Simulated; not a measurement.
NiAs-type NiAs was calculated with PBE-D4 (PAW).

Numerical settings: plane-wave cutoff 520 eV, 18×18×12 k mesh (along the axes of the cell as run), Fermi–Dirac smearing 0.05 eV, no spin polarisation, scalar-relativistic PAW data made under PBE.

Cell (relaxed at this level):

```
NiAs
1.0
    1.80170    -3.12064     0.00000
    1.80170     3.12064     0.00000
    0.00000     0.00000     4.99055
Ni As
2 2
Direct
  0.00000   0.00000   0.50000
  0.00000   0.00000   0.00000
  0.33333   0.66667   0.25000
  0.66667   0.33333   0.75000
```

Predict the bulk modulus B0 and pressure derivative B′ of the bulk modulus.


- bulk modulus B0: 145 GPa
- pressure derivative B′ of the bulk modulus: 5.2

The run finds no gap.

Note: the bulk modulus comes from volumes at which shape and atoms were relaxed.

The computed numbers hold no vibrational or temperature effects.

It cost roughly 14 core-minutes of CPU time.

The program is a first-principles code.
